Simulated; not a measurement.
## Pressure series in GaP

The parent structure is GaP in the zinc blende structure (space group F-43m, No. 216).

```yaml
crystal:
  lattice:
    - [0.00000, 2.75302, 2.75302]
    - [2.75302, 0.00000, 2.75302]
    - [2.75302, 2.75302, 0.00000]
  atoms:
    - { symbol: P, position: [0.75000, 0.75000, 0.75000] }
    - { symbol: Ga, position: [0.00000, 0.00000, 0.00000] }
```

Cell and atoms are relaxed at each pressure.

Levels (PAW): PBE (420 eV, spin-orbit coupling left out); r2SCAN (500 eV, without spin-orbit coupling); HSE06 (420 eV, no spin-orbit coupling); PBE+SOC (420 eV, noncollinear with spin-orbit coupling).

Band gaps by level, all at the geometries relaxed with PBE:

```csv
case,PBE,r2SCAN,HSE06,PBE+SOC
base,1.58 eV,1.89 eV,2.35 eV,1.55 eV
pressure −2 GPa,1.36 eV,1.85 eV,2.28 eV,1.33 eV
pressure −1 GPa,1.47 eV,1.90 eV,?,1.44 eV
pressure 0.9 GPa,1.62 eV,1.88 eV,2.33 eV,1.59 eV
pressure 2.1 GPa,1.60 eV,1.85 eV,2.26 eV,1.57 eV
pressure 4.5 GPa,1.55 eV,1.81 eV,2.22 eV,1.53 eV
pressure 15 GPa,1.37 eV,1.62 eV,2.02 eV,1.34 eV
pressure 22.5 GPa,1.24 eV,1.50 eV,1.90 eV,1.21 eV
```

Question: Complete the table.

Answer: 
- pressure −1 GPa, HSE06: 2.36 eV

Single points use the geometry relaxed with PBE. HSE06 gaps are upper bounds (no full band path): their drop between 0.9 and 2.1 GPa is steeper than at the other levels, which points to the k-point sampling and not to pressure. Differences between runs with and without spin-orbit coupling are approximate. Load acts through the strain it causes; cell and atoms are relaxed under it. No phonon test of stability was made. Tetrahedral semiconductors of this kind turn to denser phases somewhere between about 1 and 50 GPa; those were not computed, so compressed cells here can lie past the real transition.
